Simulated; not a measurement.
The parent structure is PbS (space group Cmcm, No. 63; a cell from a computed database, its experimental status unchecked; each Pb has five S neighbours, at 2.68 to 2.97 Å).

```
PbS
1.0
    2.06464    -5.86779     0.00000
    2.06464     5.86779     0.00000
    0.00000     0.00000     4.26049
Pb S
2 2
Cartesian
  2.06464  -4.36998   3.19537
  2.06464   4.36998   1.06512
  2.06464  -1.68681   3.19537
  2.06464   1.68681   1.06512
```

Computed with r2SCAN+rVV10, no spin-orbit coupling, earlier PAW set.

Base values:

The band gap comes out as 1.34 eV.

The change: an isotropic linear strain of +0.43 %; the atoms relax in the strained cell.

Question: Predict the new band gap.

Answer: The band gap rises by 0.05 eV, from 1.34 eV to 1.39 eV.

Question: Predict the new energy relative to the base.

Answer: The energy increases by 0.6 meV/atom.

Question: What happens to the largest internal atomic displacement?

Answer: The largest internal atomic displacement amounts to 0.010 Å.

Spin-orbit coupling, missing from the scalar runs, can matter with Pb. Stability against distortions was not tested. This is not the structure that PbS has at room temperature and ambient pressure.
